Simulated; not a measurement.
Runs on several systems. Levels: (1) DFT, r2SCAN, plane waves, the program's default PAW files; (2) DFT, PBEsol, plane waves, the program's default PAW files; (3) DFT, PBE, plane waves, the program's default PAW files; (4) DFT, LDA, plane waves, the program's default PAW files. Common settings: task = single point, kind of files = paw, scf.occupations.method = fermi_dirac, scf.occupations.width = 0.05 eV, output.forces = true, binding of workers (--pin) = off, k-point pools (--kpoint-pools) = 1, memory maximum (--max-ram) = 8GiB, accuracy = medium (default), basis.precision = auto (default), scf.eigensolver.kind = auto (default), scf.mixing.algorithm = auto (default), scf.mixing.preconditioner = auto (default), scf.lower_state_search = light (default).

One run each, counts alone. The counts of a restarted run leave out the earlier run.

```tsv
no.	system	kind	level	kpoints.mp_grid.grid	hamiltonian.xc	cell edges (Å)	k-points after symmetry	bands at the start	electrons	layout	SCF iterations
1	Si2W, atoms displaced (from the phase in space group 180, mp-8939) (Si6W3), 9 atoms	compound, bulk	(1)	4×4×4	r2scan	4.6×4.6×6.7	36	42	66	4 threads	8
2	Rb2InAgF6, atoms displaced (from the phase in space group 225, mp-1110608) (F6Rb2AgIn), 10 atoms	compound, bulk	(2)	4×4×4	pbesol	6.4×6.4×6.4	36	56	92	4 threads	8
3	TeI, atoms displaced (from the phase in space group 2, mp-23273) (Te8I8), 16 atoms	compound, bulk	(1)	2×2×2	r2scan	8.4×8.4×10.1	8	148	264	4 threads	7
4	Cs2NaScCl6, primitive cell, atoms displaced (from the phase in space group 225, mp-1111433) (NaCl6ScCs2), 10 atoms	compound, bulk	(1)	4×4×4	r2scan	7.5×7.5×7.5	36	50	80	4 threads	6
5	CsS3 (from the phase in space group 2, mp-1188913) (S12Cs4), 16 atoms	compound, bulk	(3)	4×2×2	pbe	4.7×9.3×11.7	12	70	108	4 threads	7
6	Cs2RbInF6, primitive cell, atoms displaced (from the phase in space group 225, mp-989605) (F6RbInCs2), 10 atoms	compound, bulk	(4)	4×4×4	lda	6.8×6.8×6.8	36	51	82	4 threads	7
```

Changes, each made alone in every run:
A. scf.initial_density.chi_scale: not set → 0.1
B. checkpoint.read: not set → first.ck; earlier_run: none (default) → first_atom_moved_ang=0 orbitals_saved=false scf.convergence.dr2_threshold=0.001

**Question.** Where does each change help in SCF iterations, and where does it hurt (bar: 25 % and three or more)?

**Answer.** 
- A helps for no system and costs for 2, 3, 5, 6; within the bar: 1, 4. Ratios by kind (compound, bulk: 1.1 to 1.7).
- B helps for 1, 2, 3, 4, 5, 6 and costs for no system. Ratios by kind (compound, bulk: 0.50 to 0.57).

| no. | before | A (ratio) | B (ratio) |
|---|---|---|---|
| 1 | 8 | 9 (1.1) | 4 (0.50) |
| 2 | 8 | 11 (1.4) | 4 (0.50) |
| 3 | 7 | 12 (1.7) | 4 (0.57) |
| 4 | 6 | 8 (1.3) | 3 (0.50) |
| 5 | 7 | 10 (1.4) | 4 (0.57) |
| 6 | 7 | 10 (1.4) | 4 (0.57) |

Pairs with a ratio agree in their result (bars such as 1.0 meV/atom in energy, 10 meV/Å in forces (largest component)).

Keys are those of the program.
